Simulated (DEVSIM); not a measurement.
Structure: Ti/ZrO2/p-Ge capacitor, at 300 K.

Layer 1 from the left is ZrO2, thickness (nm) 2.60. Layer 2 from the left is Ge, thickness (nm) 18000, Na (cm⁻³) 1.1e15.

Metal gate on the left, work function 4.33 eV. Fixed charge at the semiconductor interface 1e11 cm⁻² (in units of +e); interface traps 1e10 cm⁻² eV⁻¹, uniform in energy, neutral level at 0.5 of the gap above the valence band.

The device is made up for the run: typed textbook-type constants, with dimensions and the other settings drawn at random. Values at 300 K.

ZrO2: gap (eV) 5.7, affinity (eV) 2.6, permittivity 25. Ge: gap (eV) 0.664, affinity (eV) 4, permittivity 16, Nc (cm⁻³) 1.04e19, Nv (cm⁻³) 6e18.

Model (solved in DEVSIM): 1D Poisson equation in equilibrium, Boltzmann statistics, complete ionisation; no quantum confinement or tunnelling. Metal contacts follow the ideal Schottky-Mott rule: no Fermi-level pinning, no interface dipoles.

**Question.** What does the simulation give for the threshold voltage (band bending 2φF), the flat-band voltage?

**Answer.** threshold voltage (band bending 2φF) 0.09 V; flat-band voltage -0.11 V.
